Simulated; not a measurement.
Worked example: self-consistent single point of Au (P-1, 2 atoms in the cell) in the unnamed code.

Method of the run: LDA (PW92), default PAW files made with PBE (plane waves; the unnamed code).

The change in words: lattice scaled by 0.98; kpoints.mp_grid.grid: 12 12 7 → 7 7 4. Reference geometry:
```
Au
1.0
    2.82957     0.00000     0.00000
   -0.01302     2.83428     0.00000
   -1.14359    -1.19134     4.94864
Au
2
Direct
  0.33124   0.33829   0.73604
  0.67286   0.66596   0.27406
```

Reference input (self-consistent single point, DFT, LDA (PW92), plane waves, default PAW files made with PBE): basis.ecutwfc = 420 eV; kpoints.mp_grid.grid = 12 12 7; hamiltonian.xc = lda; hamiltonian.pseudopotentials = {kind: paw} (the program's default PAW files); scf.occupations.method = gaussian; scf.occupations.width = 0.1 eV. This run's input differs from it in these lines:

Unnamed-code input:
```diff
@@ -3,5 +3,5 @@
   lattice:
-    - [2.829567, 0.000000, 0.000000]
-    - [-0.013020, 2.834281, 0.000000]
-    - [-1.143585, -1.191337, 4.948638]
+    - [2.772976, 0.000000, 0.000000]
+    - [-0.012760, 2.777595, 0.000000]
+    - [-1.120713, -1.167510, 4.849665]
   atoms:
@@ -13,3 +13,3 @@
   mp_grid:
-    grid: [12, 12, 7]
+    grid: [7, 7, 4]
 hamiltonian:
```

Output (repeated stretches shortened):

```
SCF iter   1: F=—  HF=-25729.516257 eV  |F-HF|=—  |Δ(HF+E_count)|=         —  Δρ=7.27e-3  dr2=1.27e-2  ethr=1.77e-3  ⟨swp⟩=4.9  Hψ=8574  notcnv=0
all-band conjugate gradients solve this SCF's bands
preconditioner: auto → Kerker (q_TF=auto, 2.736 Å⁻¹)
SCF iter   2: F=—  HF=-25729.514424 eV  |F-HF|=—  |Δ(HF+E_count)|=   1.83e-3  Δρ=3.61e-3  dr2=2.69e-3  ethr=3.35e-5  ⟨swp⟩=2.1  Hψ=4139  notcnv=0
SCF iter   3: F=—  HF=-25729.513555 eV  |F-HF|=—  |Δ(HF+E_count)|=   8.70e-4  Δρ=5.90e-4  dr2=7.39e-5  ethr=7.07e-6  ⟨swp⟩=2.0  Hψ=3009  notcnv=0
SCF iter   4: F=—  HF=-25729.513545 eV  |F-HF|=—  |Δ(HF+E_count)|=   9.21e-6  Δρ=1.28e-4  dr2=5.43e-6  ethr=1.94e-7  ⟨swp⟩=2.6  Hψ=3714  notcnv=0
SCF iter   5: F=—  HF=-25729.513545 eV  |F-HF|=—  |Δ(HF+E_count)|=   3.64e-8  Δρ=3.27e-5  dr2=6.38e-7  ethr=1.43e-8  ⟨swp⟩=1.8  Hψ=3067  notcnv=0
SCF iter   6: F=-25729.513545 eV  HF=-25729.513545 eV  |F-HF|=1.72e-8  |Δ(HF+E_count)|=   7.53e-8  Δρ=7.78e-6  dr2=3.50e-8  ethr=2.63e-10  ⟨swp⟩=5.1  Hψ=8402  notcnv=0
SCF 1 converged in 6 iterations: F = -25729.513545 eV  dr2 = 3.50e-8
Free energy (F): -25729.513545 eV
Internal energy: -25729.509788 eV  (E = F + TS)
E sigma→0 (E₀):  -25729.511667 eV
Entropy (-TS):   -0.003757 eV (-1.879 meV/atom)
Fermi energy:    17.606645 eV
--- Forces (eV/Å), atoms counted from 1 ---
  atom   1  Au    -0.07856791    -0.06884919    -0.47219727
  atom   2  Au     0.07856791     0.06884919     0.47219727
--- Stress (GPa, compression-positive) ---
       -7.100598      -0.512282       1.144965
       -0.512282      -7.428167       0.911965
        1.144965       0.911965      -4.497586
  P = ⅓ Tr σ = -6.3421 GPa (-63.421 kbar)
  The stress holds the Pulay correction. Without it, at fixed plane waves, as pw.x and ABINIT print it: P = -6.3783 GPa
```

The run converged in 6 iterations. Against the reference run the free energy drops by 52.5 meV/atom, the pressure goes from -13.26 to -6.34 GPa and the largest force goes from 0.447 to 0.484 eV/Å. These differences mix the compression with the coarser k-mesh, so they can't be put down to the volume alone.

The starting cell comes from a database of computed structures (which also holds hypothetical and non-ambient phases and stackings), without a prior relaxation at this level. It is not gold's fcc ground state. Its lattice was rescaled by up to half a per cent. One atom was moved a little off its site on purpose. For this run, on top of that: lattice scaled by 0.98. With a pressure of about -6 GPa the cell is away from its equilibrium volume at this level. The unnamed code's pressure includes its estimate of the finite-basis (Pulay) stress.
